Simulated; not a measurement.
Start from RbBr in the rock salt structure (space group Fm-3m, No. 225; a = 6.843 Å). Axes: x, y, z lie along the cube axes.

Method: PBEsol (plane waves to 420 eV, PAW, no spin-orbit coupling).

Modification: every lattice vector is stretched by 2.50 %; the atoms relax in the strained cell.

Task: Predict the stress tensor and what it implies for the stiffness.

Result: Stress of the strained cell less that of the base (GPa, compression positive):
```
  -0.85    0.00    0.00
   0.00   -0.85    0.00
   0.00    0.00   -0.85
```

Then B = −ΔP/(ΔV/V₀) with ΔV/V₀ = 0.0769 gives secant stiffness values (nonlinear terms included at this strain): B ≈ 11 GPa.

As a check, the harmonic strain energy −½ V₀ Δσ:ε is 8.0 meV/atom; the computed energy rise is 8.7 meV/atom.

Whether these cells are dynamically stable was not tested.

The program is a quantum-chemistry and plane-wave code.
